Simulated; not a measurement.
**Cubic perovskite RbZnF₃**

Method: r²SCAN+SOC (PAW).

Settings: plane-wave cutoff 560 eV, 8×8×8 k mesh, Fermi–Dirac smearing 0.01 eV, PAW data made under PBE.

Cell: measured lattice: a = b = c = 4.1220 Å, α = β = γ = 90.00°.

For cubic perovskite RbZnF₃, the band gap is 4.62 eV (indirect) and the smallest direct gap on the k points sampled is 6.10 eV.

Note: cell and atoms aren't relaxed at this level (pressure -0.9 GPa).

Static lattice: no zero-point or thermal effects.

The result took around 110 core-seconds (rough).
